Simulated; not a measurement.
A periodic cell of Cu (fcc) whose third vector is tilted, so that it holds one planar fault; atoms relaxed along the normal.

```xyz
8
Lattice="2.5668 0.0000 0.0000 0.0000 2.5668 0.0000 0.8556 0.0000 14.5200" Properties=species:S:1:pos:R:3 pbc="T T T"
Cu     0.0000     0.0000    13.4944
Cu     1.2834     1.2834     1.0256
Cu     0.0000     0.0000     2.8045
Cu     1.2834     1.2834     4.5873
Cu     0.0000     0.0000     6.3689
Cu     1.2834     1.2834     8.1511
Cu     0.0000     0.0000     9.9327
Cu     1.2834     1.2834    11.7155
```

k-points: Γ-centred 16×16×3 mesh; occupations: Fermi-Dirac, 0.10 eV; spin polarisation not allowed. Scalar-relativistic, no spin-orbit coupling.

Problem. By how much is the crystal slipped, and what fault energy does PBE give against the unslipped cell?

Solution. On the {100} plane the upper crystal moved by 4/12 of 1/2<110>, a shift of (0.86, 0.00) Å; the fault energy is 673 mJ/m² at the held height of the stack.
